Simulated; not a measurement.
Take Cu3N (space group Pm-3m, No. 221) as the base.

```yaml
crystal:
  lattice:
    - [3.76491, 0.00000, 0.00000]
    - [0.00000, 3.76491, 0.00000]
    - [0.00000, 0.00000, 3.76491]
  atoms:
    - { symbol: Cu, position: [0.50000, 0.00000, 0.00000] }
    - { symbol: Cu, position: [0.00000, 0.50000, 0.00000] }
    - { symbol: Cu, position: [0.00000, 0.00000, 0.50000] }
    - { symbol: N, position: [0.00000, 0.00000, 0.00000] }
```

Cartesian axes are those of the cell as printed.

All numbers come from PBEsol, PAW, 420 eV (spin-orbit coupling left out).

Base values:

| Item | Result |
|---|---|
| Valley order | M along ⟨110⟩ 0.02 eV; Γ 1.10 eV |
| Smallest direct gap | 0.55 eV |
| Volume per atom | 13.34 Å³ |
| Pressure | 0.0 GPa |

Now apply this change: tensile biaxial strain of 1.20 % in the plane normal to [001], as in epitaxy on a mismatched substrate; the out-of-plane cell vector and the atoms relax.

Question: What does the calculation give for the valley order, electron mass, smallest direct gap, volume per atom and pressure after the change?

Answer: The valley order (the lowest conduction-band minima on the path, energy above the VBM, named in the base's zone) goes from M along ⟨110⟩ 0.02 eV; Γ 1.10 eV to M along [110] 0.07 eV; M along [011] 0.08 eV; Γ 1.04 eV; the electron mass is 2.4 mₑ out of plane, 0.14 mₑ in plane (at M); the smallest direct gap goes up by 0.04 eV, from 0.55 eV to 0.59 eV; the volume per atom increases by 0.25 Å³ (13.34 Å³ → 13.59 Å³); the pressure (mean of the normal stresses, compression positive) goes from zero to -2.3 GPa.

Effective masses come from finite differences of ±0.01 Å⁻¹. No phonon test of stability was made. The final runs are not spin-polarised. The base's gap of 0.02 eV is smaller than the smearing width of 0.05 eV, and the small gap of Cu3N can change with the level of theory.
